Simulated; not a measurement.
Consider RbCl in the rock salt structure (space group Fm-3m, No. 225; a = 6.614 Å). Axes: x, y, z lie along the cube axes.

Computed with r2SCAN, scalar-relativistic without spin-orbit coupling.

For the base:

| Property | Value |
|---|---|
| Band gap | 5.55 eV |
| Valence-band top at Γ | 0.00, 0.00, 0.00 eV |
| Pressure | 0.01 GPa |
| Electron mass | 0.43 mₑ (at Γ) |

It is then changed as follows: uniaxial strain ε_zz = +0.51 %, all other strain components held at zero, atoms relaxed at fixed cell.

### Question
What does the calculation give for the band gap, valence-band top at Γ, pressure and electron mass after the change?

### Answer
The band gap falls by 0.02 eV to 5.53 eV; the valence-band top at Γ (three highest levels, from the VBM) changes from 0.00, 0.00, 0.00 eV to 0.00, 0.00, -0.01 eV; the pressure (mean of the normal stresses, compression positive) shrinks by 0.083 GPa (0.01 GPa → -0.08 GPa); the electron mass is still 0.43 mₑ (at Γ).

Effective masses come from finite differences of ±0.01 Å⁻¹. No phonon test of stability was made.
